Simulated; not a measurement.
**Input and output of a self-consistent single point for Mn3Si (I4mm, 4 atoms in the cell) (unnamed code)**

Method of the run: LDA (PW92), default PAW files made with PBE (plane waves; the unnamed code).

The input file:

Unnamed-code input:
```yaml
# Mn3Si
crystal:
  lattice:
    - [0.000000, 2.830386, 2.830386]
    - [2.830386, 0.000000, 2.830386]
    - [2.830386, 2.830386, 0.000000]
  atoms:
    - { symbol: Mn, position: [0.250000, 0.250000, 0.250000], spin: 4.0 }
    - { symbol: Mn, position: [0.750000, 0.750000, 0.750000], spin: 4.0 }
    - { symbol: Mn, position: [0.508833, 0.508833, 0.491167], spin: 4.0 }
    - { symbol: Si, position: [0.000000, 0.000000, 0.000000] }
basis:
  ecutwfc: 30.9 Ry
kpoints:
  mp_grid: { grid: [6, 6, 6] }
hamiltonian:
  xc: lda
  pseudopotentials: { kind: paw }
magnetization:
  spin_polarized: true
scf:
  occupations: { method: gaussian, width: 0.0073 Ry }
output:
  forces: true
  eigenvalues: true
  stress: true
```

The program printed (abridged):

```
WARN dft: RAYON_NUM_THREADS=1 ignored (pool sized by the plan → 1); use --threads N
Pseudopotentials: kind: paw
Pseudopotential: Mn, paw, valence charge 15
Pseudopotential: Si, paw, valence charge 4
Crystal: 4 atoms, lattice volume = 45.349 Å³
Basis set: ecut = 420.4159175005146 eV, 893 PW (Γ)
Bands: 37, of which v1, the nominal top of the filled ones, is band 25 counted from 1 (24 counted from 0)
Symmetry: 8 space group operations
Space group: I4mm (ITA 107), of the structure as read, at distance tolerance 3.6e-5 Å
Magnetic group: BNS 107.227 (UNI 887), of the structure as read, at distance tolerance 3.6e-5 Å
k-points: 30 of 216 (time reversal used)
PAW frozen core: Mn, regenerated for the run's functional, and the local potential with it
PAW frozen core: Si, regenerated for the run's functional, and the local potential with it
Initial density: superposition of atomic densities (chi_scale 0.1, normalization cell)
Starting moments: Σ|m| = 12 μB on 3 of 4 sites
Initial wavefunctions: pseudopotential atomic-orbital guess
Eigensolver: davidson
Functional: x = slater, c = lda
SCF iter   1: F=—  HF=-12139.486967 eV  |F-HF|=—  |Δ(HF+E_count)|=         —  Δρ=3.57e-1 (↑3.57e-1 ↓2.23e-1)  dr2=7.66e0  dr2_m=3.45e1  M=2.337 μB ∫|m|=2.408 μB  β_m=0.30  ethr=3.10e-3  ⟨swp⟩=5.6  Hψ=7975  notcnv=0  defer=2
Mixer restart at iter 1: flushing history
all-band conjugate gradients solve this SCF's bands
preconditioner: auto → Kerker (q_TF=auto, 2.764 Å⁻¹)
spin=Collinear: Kerker preconditioning applied to the charge; magnetization (m = ρ↑ − ρ↓) channel mixes plain (no charge-response kernel on spin).
SCF iter   2: F=—  HF=-12133.162800 eV  |F-HF|=—  |Δ(HF+E_count)|=    6.32e0  Δρ=2.12e-1 (↑2.12e-1 ↓1.83e-1)  dr2=6.62e-1  dr2_m=1.61e1  M=2.478 μB ∫|m|=2.565 μB  β_m=0.57  ethr=3.10e-3  ⟨swp⟩=3.3  Hψ=4485  notcnv=0  defer=246
   [... lines left out ...]
SCF iter  12: F=-12133.678522 eV  HF=-12133.678525 eV  |F-HF|=2.47e-6  |Δ(HF+E_count)|=   5.48e-6  Δρ=1.16e-4 (↑1.16e-4 ↓3.25e-5)  dr2=6.61e-6  dr2_m=1.07e-6  M=1.058 μB ∫|m|=3.647 μB  β_m=0.92  ethr=1.31e-8  ⟨swp⟩=2.0  Hψ=2715  notcnv=0  defer=250
SCF iter  13: F=-12133.678525 eV  HF=-12133.678526 eV  |F-HF|=4.78e-7  |Δ(HF+E_count)|=   1.03e-6  Δρ=3.92e-5 (↑3.92e-5 ↓2.13e-5)  dr2=8.97e-7  dr2_m=2.07e-7  M=1.058 μB ∫|m|=3.646 μB  β_m=0.90  ethr=1.31e-8  ⟨swp⟩=2.0  Hψ=2536  notcnv=0  defer=250
SCF iter  14: F=-12133.678526 eV  HF=-12133.678526 eV  |F-HF|=3.69e-8  |Δ(HF+E_count)|=   8.86e-8  Δρ=8.46e-6 (↑8.46e-6 ↓1.82e-6)  dr2=3.42e-8  dr2_m=5.23e-9  M=1.058 μB ∫|m|=3.645 μB  β_m=0.89  ethr=1.83e-9  ⟨swp⟩=2.4  Hψ=3093  notcnv=0  defer=250
SCF iter  15: F=-12133.678526 eV  HF=-12133.678526 eV  |F-HF|=6.55e-8  |Δ(HF+E_count)|=   5.32e-9  Δρ=6.18e-6 (↑6.18e-6 ↓5.20e-6)  dr2=6.86e-8  dr2_m=2.02e-10  M=1.058 μB ∫|m|=3.645 μB  ethr=6.98e-11  ⟨swp⟩=7.3  Hψ=9327  notcnv=0
SCF 1 converged in 15 iterations: F = -12133.678526 eV  dr2 = 6.86e-8
WARN: the starting moments were not kept: 2 of 3 ended reversed and 1 kept their direction, counting a site from 0.1 μB …
SCF converged after 15 iterations
Magnetization: 1.0582 μB (25.0291 up, 23.9709 down)
Absolute magnetization: 3.6456 μB (∫|ρ↑−ρ↓|, with the PAW one-centre terms)
Spin contamination: 1.0208 ħ² per cell (⟨S²⟩ above its minimum at these occupations)
Per-site moments (μB) at R_I (Å): [(-0.6052404424678479, 0.9993479770461677), (-0.6052404424678477, 0.9993479770461674), (2.185944840908468, 0.9993479770461674), (0.030056223752318263, 1.0111142986377764)]
Free energy (F): -12133.678526 eV
Harris-Foulkes:  -12133.678526 eV  (|F-HF|=6.55e-8)
Internal energy: -12133.658376 eV  (E = F + TS)
E sigma→0 (E₀):  -12133.668451 eV
Entropy (-TS):   -0.020150 eV (-5.038 meV/atom)
Fermi energy:    17.488418 eV
--- Per-component energies (eV) ---
  E_band       = -539.586221
  E_kinetic    = 971.531849
  E_local      = -5659.877802  (includes V_loc(G=0)·N_el)
  E_nonlocal   = 755.458040
  E_hartree    = 2389.505643
  E_xc         = -400.950377
  E_vxc        = -492.781310  (∫ρ·V_xc dr)
  E_paw        = -4209.128720  (= ΣΔE_a)
  E_vpaw       = -892.925124  (= ΣTr[D̂ρ^β])
  E_aug_tail   = -0.000024  (compensation charges beyond the density's cutoff)
  E_ewald      = -5981.433174
  E_core_change = 1.236190  (= ΣΔE_core)
   [... lines left out ...]
--- Stress (GPa, compression-positive) ---
      -18.356357       0.000000      -0.000000
        0.000000     -18.356357       0.000000
       -0.000000       0.000000     -18.348991
  P = ⅓ Tr σ = -18.3539 GPa (-183.539 kbar)
  The stress holds the Pulay correction. Without it, at fixed plane waves, as pw.x and ABINIT print it: P = -18.4230 GPa
--- Band table (eV; the first three rows and the last of 60) ---
  k-point 0 ↑: bands = ["-62.1432", "-60.3927", "-60.3646", "-31.2704", "-31.2704", "-31.2693", "-29.5953", "-29.5953", "-29.5937", "-29.4816", "-29.4816", "-29.4814", "6.3725", "13.5630", "13.5787", "13.7500", "13.7500", "13.7761", "14.9293", [...]
  k-point 1 ↑: bands = ["-62.1424", "-60.3914", "-60.3668", "-31.2725", "-31.2723", "-31.2693", "-29.5874", "-29.5873", "-29.5811", "-29.4959", "-29.4878", "-29.4877", "6.7474", "13.2373", "13.2713", "13.3113", "14.3637", "14.3666", "14.7967", [...]
  k-point 2 ↑: bands = ["-62.1409", "-60.3872", "-60.3726", "-31.2762", "-31.2758", "-31.2698", "-29.5673", "-29.5672", "-29.5576", "-29.5231", "-29.5047", "-29.5045", "7.7480", "11.9920", "13.1663", "13.1699", "14.6710", "14.7754", "14.7827", [...]
  k-point 29 ↓: bands = ["-61.0244", "-61.0137", "-59.7588", "-30.2713", "-30.2713", "-30.2392", "-30.1079", "-30.1079", "-30.0993", "-28.9482", "-28.9007", "-28.9007", "9.0141", "11.4364", "13.7855", "13.7897", "14.8818", "14.8818", "15.3905", [...]
```

The run converged in 15 iterations.

The starting cell comes from a database of computed structures (which also holds hypothetical and non-ambient phases and stackings), without a prior relaxation at this level. Its lattice was rescaled by up to half a per cent. One atom was moved a little off its site on purpose. The magnetic order is the one reached from the typed start; others were not searched systematically. The program warned that a starting moment was not kept. With a pressure of about -18 GPa the cell is away from its equilibrium volume at this level. The unnamed code's pressure includes its estimate of the finite-basis (Pulay) stress.
